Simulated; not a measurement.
CdSe: response to strain

Start from CdSe in the zinc blende structure (space group F-43m, No. 216; a = 6.196 Å). Axes: x, y, z lie along the cube axes.

Strains are applied to the cell and any free atomic positions relax; under biaxial strain the out-of-plane vector relaxes too.

The values are results of PBE (PAW, no spin-orbit coupling), earlier PAW set, not measurements.

Candidates:
(a) isotropic strain +1.24 %
(b) biaxial strain −0.20 %, plane normal [110], relaxed out of plane
(c) isotropic strain +0.56 %

Notes on the quantities. energy relative to the base: free energy F.

### Question
Order them by energy relative to the base, highest first.

### Answer
(a) isotropic strain +1.24 % (+5.5 meV/atom), (c) isotropic strain +0.56 % (+1.2 meV/atom), (b) biaxial strain −0.20 %, plane normal [110], relaxed out of plane (+0.1 meV/atom)

Whether these cells are dynamically stable was not tested.
